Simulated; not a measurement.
Consider a 16-atom cell of Ti2Al(C,N) started in the 211 MAX phase structure, site fractions C 0.500, N 0.500, short-range order -0.33 in the first shell of the mixed sites (0 is random, a negative value favours unlike neighbours), space group Pnnm at the end, an ordered arrangement that its symmetry holds. Its start:

```xyz
16
Lattice="3.0310 0.0000 0.0000 0.0000 5.2508 0.0000 0.0000 0.0000 13.6842" Properties=species:S:1:pos:R:3 pbc="T T T"
Ti     3.0310     1.7400     1.1596
Ti     1.5155     4.3821     1.1505
Ti     1.5155     0.8687    12.5337
Ti     0.0000     3.5108    12.5246
Ti     1.5155     0.8854     8.0017
Ti     0.0000     3.4940     7.9925
Ti     3.0310     1.7567     5.6916
Ti     1.5155     4.3653     5.6825
Al     3.0310     1.7490    10.2721
Al     1.5155     4.3744    10.2542
Al     1.5155     0.8763     3.4300
Al     0.0000     3.5017     3.4121
N      0.0000     0.0000     0.0000
C      1.5155     2.6254     0.0000
C      0.0000     0.0000     6.8421
N      1.5155     2.6254     6.8421
```

The mixing enthalpy is taken against the end members in the 211 MAX phase type (which need not be the stable form of AlTi2C and AlTi2N), relaxed in the same cell and mesh.

Method: PBE (plane waves to 420 eV, PAW). Scalar-relativistic, without spin–orbit coupling; the runs are not spin-polarised. Its k-point mesh 10×6×3, Fermi–Dirac width 0.05 eV.

| end member | weight | volume per atom (Å³) |
|---|---|---|
| AlTi2C | 0.500 | 13.97 |
| AlTi2N | 0.500 | 13.24 |

Q: Predict the alloy's volume, bond lengths and mixing enthalpy.

A: volume per atom: 13.60 Å³
Al–Ti bonds: 2.862 Å on average, from 2.859 to 2.867 (24)
N–Ti bonds: 2.088 Å on average, from 2.087 to 2.088 (12)
C–Ti bonds: 2.100 Å on average, from 2.099 to 2.101 (12)
mixing enthalpy per site of the mixed sublattice: -51 meV
departure of the mean lattice parameter from Vegard's line: under 0.15 %, inside the noise of the relaxations
